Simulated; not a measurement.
## Ni on the Si site + C vacancy (4H silicon carbide host)

The numbers are results of PBE, PAW (plane waves to 420 eV), not measurements. A supercell of 96 sites (3×2×1 repeats of a cell of 16 atoms) was used; the energies come from a 2×2×2 shifted sampling of its zone. Sites at the start: the Si(k) site; C(h) 1.89 Å away. Charged cells carry a point-charge image correction with potential alignment at far atoms. Dielectric constants: PBE linear response of the host. Host gap at this level: 2.23 eV. A cell of this size leaves errors of a few tenths of an eV. The semilocal functional narrows the gap, so deep levels can fall outside it. Spin–orbit coupling is left out, and no Hubbard U is applied to the open shells. Each state is the lowest found from its start.

Formation energies E_f are given with the Fermi level at the valence-band maximum. Chemical conditions: C-rich (Δμ(C) = 0.00 eV, Δμ(Si) = -0.41 eV, Δμ(Ni) = -0.62 eV, bounded by SiNi2 (Pnma); only phases computed here count, gases as isolated molecules at 0 K); Si-rich (Δμ(C) = -0.41 eV, Δμ(Si) = 0.00 eV, Δμ(Ni) = -1.06 eV, bounded by fluorite-type NiSi2; only phases computed here count, gases as isolated molecules at 0 K). Reference phases: C: graphite, Ni: fcc Ni, ferromagnetic, Si: silicon.

The name describes the start; the neighbours show where the atoms ended.

Charges with a result: +2, +1, 0, −1. Others weren't obtained, and one of them could lie lower, also by skipping a charge.

```
charge         moment (μB)  largest move off a lattice site (Å)  neighbours of the last Ni atom of the defect at the end (Å)  image correction with alignment (eV)  E_f, C-rich (eV)  E_f, Si-rich (eV)  above the lowest spin state (eV)
------  ------------------  -----------------------------------  -----------------------------------------------------------  ------------------------------------  ----------------  -----------------  --------------------------------
+2†     not spin-polarised                                 0.08                                       C 1.93, C 1.93, C 1.93                                  0.53                 –                  –                              0.00
+2†                    0.0                                 0.08                                       C 1.93, C 1.93, C 1.93                                  0.53                 –                  –                              0.00
+1†                    1.0                                 0.13                                       C 1.96, C 1.96, C 1.98                                  0.10                 –                  –                              0.00
0                      2.0                                 0.46            C 2.08, C 2.08, C 2.09, Si 2.70, Si 2.72, Si 2.72                                  0.01              5.67               6.12                              0.00
0       not spin-polarised                                 0.54    C 2.10, C 2.11, C 2.17, Si 2.63, Si 2.63, Si 2.63, C 2.90                                  0.00              5.77               6.22                              0.10
−1                     1.0                                 0.73    C 2.21, C 2.21, C 2.26, Si 2.45, Si 2.45, Si 2.45, C 2.99                                  0.24              6.41               6.85                              0.00
```

† Not settled in this cell, so no level is given: charge +2: level within 0.1 eV of a band edge or past it; charge +1: a level filled in part.

Starting moments that weren't kept: charge +2 began with 2 μB and ended with 0.0.

Transition levels above the valence-band maximum: ε(0/−1) = 0.74 eV. With a charge missing or unsettled, these needn't be thermodynamic levels.

Flagged in the runs: a host whose relaxation on this sampling wasn't shown to rest.

All states together cost roughly 2.6 core-hours.
